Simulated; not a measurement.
Start of a relaxation of (Hf,La)(O,F)O alloy cell HfLaFO3 (polar orthorhombic (Pca2_1) start), prepared with a machine-learned potential:

```yaml
crystal:
  lattice:
    - [-0.04308, 5.49747, 5.58460]
    - [0.02357, -5.40330, 5.49797]
    - [5.57862, -5.48677, -0.05281]
  atoms:
    - { symbol: Hf, position: [0.25461, 0.96905, 0.99134] }
    - { symbol: Hf, position: [0.75461, 0.46904, 0.99134] }
    - { symbol: La, position: [0.22487, 0.46968, 0.00455] }
    - { symbol: La, position: [0.72487, 0.96968, 0.00455] }
    - { symbol: Hf, position: [0.73294, 0.95666, 0.48035] }
    - { symbol: Hf, position: [0.23294, 0.45666, 0.48035] }
    - { symbol: La, position: [0.73798, 0.47764, 0.50783] }
    - { symbol: La, position: [0.23798, 0.97764, 0.50783] }
    - { symbol: O, position: [0.43522, 0.09722, 0.32698] }
    - { symbol: O, position: [0.93522, 0.59722, 0.32698] }
    - { symbol: F, position: [0.26962, 0.59926, 0.66727] }
    - { symbol: F, position: [0.76962, 0.09926, 0.66727] }
    - { symbol: F, position: [0.60430, 0.42461, 0.17204] }
    - { symbol: F, position: [0.10430, 0.92461, 0.17204] }
    - { symbol: O, position: [0.09717, 0.26574, 0.83364] }
    - { symbol: O, position: [0.59717, 0.76574, 0.83364] }
    - { symbol: O, position: [0.83880, 0.63909, 0.73206] }
    - { symbol: O, position: [0.33880, 0.13909, 0.73206] }
    - { symbol: O, position: [0.83933, 0.09321, 0.27581] }
    - { symbol: O, position: [0.33933, 0.59321, 0.27581] }
    - { symbol: O, position: [0.11649, 0.86960, 0.77744] }
    - { symbol: O, position: [0.61649, 0.36960, 0.77744] }
    - { symbol: O, position: [0.57468, 0.86426, 0.23069] }
    - { symbol: O, position: [0.07468, 0.36426, 0.23069] }
```

The numbers are results of PBE (plane waves to 420 eV, PAW), not measurements. Spin–orbit coupling is left out. Its k-point mesh 4×4×4, Fermi–Dirac width 0.01 eV.

Held fixed: nothing of the cell; free forces relaxed under 0.03 eV/Å.

**Question.** What does it relax into, and how much energy is released?

**Answer.** The energy falls by 0.119 eV, and the end has space group Pc.

```yaml
crystal:
  lattice:
    - [-0.14110, 5.44499, 5.54354]
    - [0.13897, -5.44279, 5.54770]
    - [5.68318, -5.58882, 0.00249]
  atoms:
    - { symbol: Hf, position: [0.23826, 0.96633, 0.97273] }
    - { symbol: Hf, position: [0.73826, 0.46633, 0.97273] }
    - { symbol: La, position: [0.22203, 0.46935, 0.00123] }
    - { symbol: La, position: [0.72203, 0.96935, 0.00123] }
    - { symbol: Hf, position: [0.73804, 0.96601, 0.47279] }
    - { symbol: Hf, position: [0.23804, 0.46601, 0.47279] }
    - { symbol: La, position: [0.73496, 0.48233, 0.50121] }
    - { symbol: La, position: [0.23496, 0.98233, 0.50121] }
    - { symbol: O, position: [0.44957, 0.11111, 0.35636] }
    - { symbol: O, position: [0.94957, 0.61111, 0.35636] }
    - { symbol: F, position: [0.30647, 0.57635, 0.70212] }
    - { symbol: F, position: [0.80647, 0.07635, 0.70212] }
    - { symbol: F, position: [0.62781, 0.39808, 0.20199] }
    - { symbol: F, position: [0.12781, 0.89808, 0.20199] }
    - { symbol: O, position: [0.09320, 0.25477, 0.85638] }
    - { symbol: O, position: [0.59320, 0.75477, 0.85638] }
    - { symbol: O, position: [0.82446, 0.64415, 0.72171] }
    - { symbol: O, position: [0.32446, 0.14415, 0.72171] }
    - { symbol: O, position: [0.83069, 0.10415, 0.24588] }
    - { symbol: O, position: [0.33069, 0.60415, 0.24588] }
    - { symbol: O, position: [0.10031, 0.87353, 0.74591] }
    - { symbol: O, position: [0.60031, 0.37353, 0.74591] }
    - { symbol: O, position: [0.56019, 0.87984, 0.22168] }
    - { symbol: O, position: [0.06019, 0.37984, 0.22168] }
```
